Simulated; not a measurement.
F on the unreconstructed (001) (indexed on the two-atom tetragonal cell) surface of TiAl (top plane Al), one in a 2x2 cell, energies for each (31.9 Å²). Energies are against ½ F2(g), without zero-point or thermal terms; each row is named by its start.

Level of theory: PBE (plane waves to 420 eV, PAW).

Slab: 21 atoms, 7.9 Å thick at the start under the adsorbate (thin: gaps and levels are the slab's own); k 5x5x1, smearing 0.1 eV, dipole-corrected; 8 atoms held, the rest relaxed; symmetry of the start imposed; no spin, no spin-orbit, no U, no dispersion correction.

Negative values mean binding.

```tsv
starting site	E_ads (eV)	height (Å)	nearest host atom (Å)	bonded to	Δ work function (eV)	lateral drift (Å)
top Al	-4.43	1.84	Al 1.71	Al	0.96	0.0
hollow Al-Al-Al-Al over Ti at depth 1.9 Å (held there by symmetry; bound, though with long Al-F distances)	-3.39	1.35	Al 2.40	none within a usual bond length	0.15	0.0
bridge Al-Al (span 2.8 Å)	-4.42	1.41	Al 1.93	2 Al	-0.01	0.0
```
